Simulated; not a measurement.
Start from MgSe in the rock salt structure (space group Fm-3m, No. 225; a = 5.472 Å). Axes: x, y, z lie along the cube axes.

Calculations: r2SCAN (PAW, no spin-orbit coupling).

Before the change:

The pressure comes out as -0.01 GPa and the valence-band top at Γ is 0.00, 0.00, 0.00 eV. The band gap is 2.48 eV and the smallest direct gap is 3.44 eV.

The change: uniaxial strain ε_zz = −2.00 %, all other strain components held at zero, atoms relaxed at fixed cell.

Problem. What does the calculation give for the pressure, valence-band top at Γ, band gap, smallest direct gap and energy relative to the base after the change?

Solution. The pressure (mean of the normal stresses, compression positive) rises by 1.45 GPa to 1.44 GPa; the valence-band top at Γ (three highest levels, from the VBM) goes from 0.00, 0.00, 0.00 eV to 0.00, 0.00, -0.10 eV; the band gap drops by 0.06 eV to 2.42 eV; the smallest direct gap rises by 0.11 eV, from 3.44 eV to 3.55 eV; the energy rises by 3.4 meV/atom.

Whether these cells are dynamically stable was not tested.
